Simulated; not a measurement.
Start of a relaxation of a TiO2 chain of edge-sharing tetrahedra:

```
CELL_PARAMETERS angstrom
     14.00000     0.00000     0.00000
      0.00000    14.00000     0.00000
      0.00000     0.00000     5.01160
ATOMIC_POSITIONS crystal
  Ti 0.50000 0.50000 0.00000
  Ti 0.50000 0.50000 0.50000
  O  0.59916 0.50000 0.25000
  O  0.40084 0.50000 0.25000
  O  0.50000 0.59916 0.75000
  O  0.50000 0.40084 0.75000
```

All values below come from PBE+D3(BJ) (plane waves to 420 eV, PAW). Mesh 1×1×60. No spin polarisation, so a magnetic state wasn't tested. Periodic along z alone, with about 11 Å of vacuum beside it. A hypothetical model. Fermi–Dirac width 0.02 eV. Atoms and the period are free.

### Question
What does it relax into, and how much energy is released?

### Answer
The free energy falls by 1.046 eV a period.

```
CELL_PARAMETERS angstrom
     14.00000     0.00000     0.00000
      0.00000    14.00000     0.00000
      0.00000     0.00000     5.40906
ATOMIC_POSITIONS crystal
  Ti 0.50000 0.50000 0.00000
  Ti 0.50000 0.50000 0.50000
  O  0.58953 0.50000 0.25000
  O  0.41047 0.50000 0.25000
  O  0.50000 0.58953 0.75000
  O  0.50000 0.41047 0.75000
```
